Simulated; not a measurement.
Starting structure for the (110) surface of zinc-blende GaAs in its 1x1 cell (cut with top plane As + Ga, bottom plane As + Ga), outermost plane spacing 2.03 Å in the ideal cut.

```xyz
16
Lattice="4.0628 0.0000 0.0000 0.0000 5.7457 0.0000 0.0000 0.0000 30.5000" Properties=species:S:1:pos:R:3 pbc="T T T"
As     0.0000     4.3092     8.1401
Ga     2.0314     2.8728     8.1401
As     2.0314     1.4364    10.1715
Ga     0.0000     0.0000    10.1715
As     0.0000     4.3092    12.2029
Ga     2.0314     2.8728    12.2029
As     2.0314     1.4364    14.2343
Ga     0.0000     0.0000    14.2343
As     0.0000     4.3092    16.2657
Ga     2.0314     2.8728    16.2657
As     2.0314     1.4364    18.2971
Ga     0.0000     0.0000    18.2971
As     0.0000     4.3092    20.3285
Ga     2.0314     2.8728    20.3285
As     2.0314     1.4364    22.3599
Ga     0.0000     0.0000    22.3599
```

Level of theory: PBE (plane waves to 420 eV, PAW).

Slab: 16 atoms, As8Ga8, 14.2 Å thick at the start; k 6x5x1, smearing 0.025 eV, dipole-corrected; all atoms relaxed; start symmetry kept, larger cells not searched; no spin, no spin-orbit, no U.

Task: Which atoms move most when this structure relaxes, how far, and what energy is gained?

Result: the energy falls by 1.38 eV. Moves over a fifth of the largest (Å, atoms counted from 1):

```
atom    Δx     Δy     Δz
----  ----  -----  -----
Ga2   0.00   0.34   0.46
Ga16  0.00   0.34  -0.46
As1   0.00   0.10  -0.24
As15  0.00   0.10   0.24
Ga4   0.00  -0.10  -0.09
Ga14  0.00  -0.10   0.09
```

Path of the relaxation:

| step | E − E_final (eV) |
|---|---|
| 1 | 1.379 |
| 2 | 0.487 |
| 3 | 0.096 |
| 4 | 0.002 |
| 5 | 0.000 |
